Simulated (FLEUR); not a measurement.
## How far to go with the k-point mesh: BAs (R3m, 2 atoms in the cell)

```
CELL_PARAMETERS angstrom
      0.00000     2.38283     2.38283
      2.38283     0.00000     2.38283
      2.38283     2.38283     0.00000
ATOMIC_POSITIONS crystal
  B  0.00606 0.00606 0.00606
  As 0.25000 0.25000 0.25000
```

Level of theory: PBE, all-electron FLAPW (FLEUR), scalar-relativistic valence in FLEUR.

Base settings: Kmax = 4.7 1/bohr; GmaxXC = 14.1 1/bohr; xcFunctional = pbe; jspins = 1; l_soc = F; mode = hist; fermiSmearingEnergy = 0.00073499 Htr; mesh (inpgen div1-3) = 4 4 4; inpgen gamma flag = true; Gmax = 14.1 1/bohr.

Moved along: kpt_gamma.

Only quantities that move along the ladder and can be compared are tabulated.

These are the values that this program gave, and no reference: the default basis lacks the next d shell.

The starting cell has typed, rounded lattice constants, without a prior relaxation at this level. Its lattice was rescaled by up to half a per cent. One atom was moved a little off its site on purpose. Values depend on the basis (sphere radii, cutoffs, local orbitals), which need not be converged.

| kpt_div | free energy less the last step's (meV/atom) | gap on the mesh (eV) |
|---|---|---|
| 2 2 2 | 1441.60 | 1.430 |
| 3 3 3 | 306.40 | 1.412 |
| 4 4 4 | 83.08 | 1.502 |
| 5 5 5 | 25.05 | 1.357 |
| 6 6 6 | 8.49 | 1.432 |
| 7 7 7 | 2.89 | 1.384 |
| 8 8 8 | 1.08 | 1.366 |
| 9 9 9 | 0.38 | 1.411 |
| 10 10 10 | 0.12 | 1.360 |
| 11 11 11 | 0.10 | 1.376 |
| 13 13 13 | 0.02 | 1.361 |
| 15 15 15 | 0.11 | 1.360 |
| 19 19 19 | 0.00 | 1.373 |

Coarsest kpt_div that holds the free energy within 2 meV/atom of the last step, with all finer ones: 8 8 8; the step before is off by 2.9 meV/atom.

The gap on the mesh jumps up and down from mesh to mesh; it is no smooth measure of convergence.
